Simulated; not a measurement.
# InSb: response to strain and stress

The parent structure is InSb in the rock salt structure (space group Fm-3m, No. 225).

```yaml
crystal:
  lattice:
    - [0.00000, 3.04400, 3.04400]
    - [3.04400, 0.00000, 3.04400]
    - [3.04400, 3.04400, 0.00000]
  atoms:
    - { symbol: Sb, position: [0.00000, 0.00000, 0.00000] }
    - { symbol: In, position: [0.50000, 0.50000, 0.50000] }
```

Cartesian axes are those of the cell as printed.

Atoms relax in every strained cell; under biaxial strain the out-of-plane vector relaxes, under stress the whole cell.

Method: r2SCAN, no spin-orbit coupling.

Candidates:
(a) biaxial strain +4.18 %, plane normal [001]
(b) strain (xx, yy, zz, yz, xz, xy) = (−1.43, +2.42, +0.64, −1.01, −1.46, +0.83) %
(c) uniaxial strain ε_zz = −4.21 %

Notes on the quantities. energy relative to the base: free energy F.

Question: Order them by energy relative to the base, lowest first.

Answer: (b) strain (xx, yy, zz, yz, xz, xy) = (−1.43, +2.42, +0.64, −1.01, −1.46, +0.83) % (+8.1 meV/atom), (c) uniaxial strain ε_zz = −4.21 % (+22 meV/atom), (a) biaxial strain +4.18 %, plane normal [001] (+34 meV/atom)

Relaxations can't break the symmetry they start with, and stability was not tested. The rock salt parent, relaxed at zero pressure, is a hypothetical cell: at ambient pressure InSb has the zinc blende structure.
